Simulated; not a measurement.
Some atoms of an NVE trajectory of AlSb (zinc blende), cell Al32Sb32, with the crystal as the starting point [in the run: it stayed crystalline; mean temperature 944 K (target 1000 K); density 4.01 g/cm³, volume +6 % from the start crystal's]; time step 2.0 fs, velocity Verlet. Calculation: PBE (plane waves, PAW). On the run's last frame a denser k-mesh moved the forces by 0.033 eV/Å rms, the static pressure by -0.18 GPa and the free energy by -71 meV/atom, which is about how far such values are converged.

```tsv
atom	mass (u)	x y z (Å)	v (Å/fs)	F (eV/Å)
Sb8	121.760	4.77603 4.64669 4.49186	-0.001059 -0.001658 0.004886	-0.3184 0.3528 0.3121
Al12	26.982	2.96309 3.24574 5.93292	0.000670 -0.005776 0.002580	0.9639 0.5582 1.7518
Sb14	121.760	1.32831 4.67731 7.74840	-0.000813 -0.001017 0.000198	0.7883 -0.0278 -0.1824
Sb16	121.760	4.08812 4.41759 10.96561	0.002508 0.000147 -0.001164	1.8140 0.8559 -0.0900
Al18	26.982	-0.15323 9.43873 3.09500	0.006262 -0.006514 -0.001059	0.6010 -0.1662 1.1271
Sb54	121.760	7.78258 11.12727 1.53086	-0.004100 -0.001066 0.001130	-0.5456 -1.6375 1.4025
Sb56	121.760	10.75387 10.76952 4.67835	0.000077 0.001577 0.001389	0.0611 -0.5153 0.3864
Sb63	121.760	10.71288 7.81056 8.03300	0.001308 0.000938 -0.001840	0.9745 0.2816 -0.7923
```

**Question.** Give their positions one step later.

**Answer.** x' = x + vΔt + FΔt²/(2m), with 1 eV/(Å·u) = 0.0096485 Å/fs².
```csv
atom,x' y' z' (Å)
Sb8,4.77386 4.64343 4.50169
Al12,2.96512 3.23459 5.93933
Sb14,1.32681 4.67527 7.74877
Sb16,4.09342 4.41802 10.96327
Al18,-0.14027 9.42559 3.09368
Sb54,7.77429 11.12488 1.53334
Sb56,10.75404 10.77259 4.68119
Sb63,10.71565 7.81248 8.02919
```
